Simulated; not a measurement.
A set of related cells and their band gap.

Cell A: La(BC)3 (Pm-3n), 14 atoms in the cell; this is a structure built by hand that this text hasn't matched to a measured one, k-point mesh 8×8×8 on the run's own vectors.
```xyz
14
Lattice="4.9081 0.0000 0.0000 0.0000 4.9081 0.0000 0.0000 0.0000 4.9081" Properties=species:S:1:pos:R:3 pbc="T T T"
La     0.0000     0.0000     0.0000
La     2.4541     2.4541     2.4541
B      1.2270     0.0000     2.4541
B      3.6811     0.0000     2.4541
B      2.4541     1.2270     0.0000
B      2.4541     3.6811     0.0000
B      0.0000     2.4541     1.2270
B      0.0000     2.4541     3.6811
C      1.2270     2.4541     0.0000
C      3.6811     2.4541     0.0000
C      0.0000     1.2270     2.4541
C      0.0000     3.6811     2.4541
C      2.4541     0.0000     1.2270
C      2.4541     0.0000     3.6811
```

Cell B: SrLa3(BC)12 (Pmmm), 28 atoms in the cell; this is a structure built by hand that this text hasn't matched to a measured one, k-point mesh 7×7×4 on the run's own vectors.
```xyz
28
Lattice="4.8985 0.0000 0.0000 0.0000 4.8983 0.0000 0.0000 0.0000 9.8065" Properties=species:S:1:pos:R:3 pbc="T T T"
Sr     0.0000     0.0000     0.0000
La     2.4492     2.4492     2.4177
B      0.0000     2.4492     1.2154
B      0.0000     2.4492     3.6753
B      1.2232     0.0000     2.4415
B      3.6753     0.0000     2.4415
B      2.4492     1.2112     0.0000
B      2.4492     3.6872     0.0000
C      2.4492     0.0000     1.2360
C      2.4492     0.0000     3.6793
C      1.2306     2.4492     0.0000
C      3.6679     2.4492     0.0000
C      0.0000     1.2290     2.4540
C      0.0000     3.6693     2.4540
La     0.0000     0.0000     4.9032
La     2.4492     2.4492     7.3888
B      0.0000     2.4492     6.1311
B      0.0000     2.4492     8.5911
B      1.2232     0.0000     7.3649
B      3.6753     0.0000     7.3649
B      2.4492     1.2243     4.9032
B      2.4492     3.6740     4.9032
C      2.4492     0.0000     6.1271
C      2.4492     0.0000     8.5705
C      1.2253     2.4492     4.9032
C      3.6732     2.4492     4.9032
C      0.0000     1.2290     7.3525
C      0.0000     3.6693     7.3525
```

Plane-wave PAW calculations with the program, its default PAW set, cutoff 420 eV, 500 eV for r2SCAN. The structures are at rest with PBE; other levels are single points on them. HSE06 runs on coarser k-point meshes, its gaps mended by the PBE difference between the two meshes. Some cells are metallic or hold partly filled levels, where a hybrid on a coarse mesh is less sure. Neutral cells; Fermi-Dirac smearing of at most 0.05 eV in the solids, energies taken to zero width. The lattices are those relaxed with PBE, so at other levels the solids can be strained, which adds to the spread. Larger cells are relaxed from a start prepared with the learned potential CHGNet, on a coarser mesh till forces fall under 0.03 eV/Å, which some starts already meet. Cells are local rest points, mostly with their start's symmetry. Spin-orbit coupling is left out. A dispersion term ran beside these levels; it doesn't touch the electrons. Gaps are highest filled to lowest empty Kohn-Sham level on the run's k-point mesh, states of defects and surfaces included; edges off the mesh make the true gap smaller, and under 0.08 eV counts as none.

Q: What does r2SCAN give for the band gap of each cell (eV)?

A: 
```json
[
 {"system": "A", "r2SCAN": "0.76 (indirect)"},
 {"system": "B", "r2SCAN": "none"}
]
```

With r2SCAN the value of A exceeds that of B by 0.76 eV.

Q: How do the other levels compare?

A: 
```tsv
system	PBE	HSE06
A	0.65 (indirect)	1.28
B	none	none
```

With PBE the value of A exceeds that of B by 0.65 eV. With HSE06 the value of A exceeds that of B by 1.28 eV.
